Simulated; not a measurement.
The reference is Lu in the hcp (Mg type) structure (space group P6_3/mmc, No. 194; a = 3.443 Å, c = 5.367 Å; relaxed with 0.1 eV smearing). Axes: x lies along a and z along c of the hexagonal cell.

Level of theory: Kohn–Sham DFT with the PBEsol functional, run with PAW and 420 eV plane waves, no spin-orbit coupling.

One thing is altered: every lattice vector is stretched by 2.50 %; the atoms relax in the strained cell.

Problem. Predict the stress tensor and what it implies for the stiffness.

Solution. Stress of the strained cell less that of the base (GPa, compression positive):
```
   -3.3     0.0     0.0
    0.0    -3.3     0.0
    0.0     0.0    -3.2
```

Then B = −ΔP/(ΔV/V₀) with ΔV/V₀ = 0.0769 gives secant stiffness values (nonlinear terms included at this strain): B (at held cell shape, above the free-shape value) ≈ 42 GPa.

As a check, the harmonic strain energy −½ V₀ Δσ:ε is 21 meV/atom; the computed energy rise is 23 meV/atom.

No phonon test of stability was made.
